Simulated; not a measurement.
ZrAu₂ (I4/mmm, No. 139; structure not from a measured cell): properties by level of theory

```
level (code)     lattice parameter a (Å)  lattice parameter c (Å)
---------------  -----------------------  -----------------------
LDA                       3.517                    8.657
PBE                       3.596                    8.851
PBEsol                    3.543                    8.732
```

Caveats: the relaxation could not lower the start's symmetry, so the cell can be a saddle point above a distorted one (LDA, PBE, PBEsol). The program's density-functional and Hartree–Fock values are scalar-relativistic unless marked +SOC, with PAW data made under PBE.

The computed numbers hold no vibrational or temperature effects.

The program is a quantum-chemistry and plane-wave code.
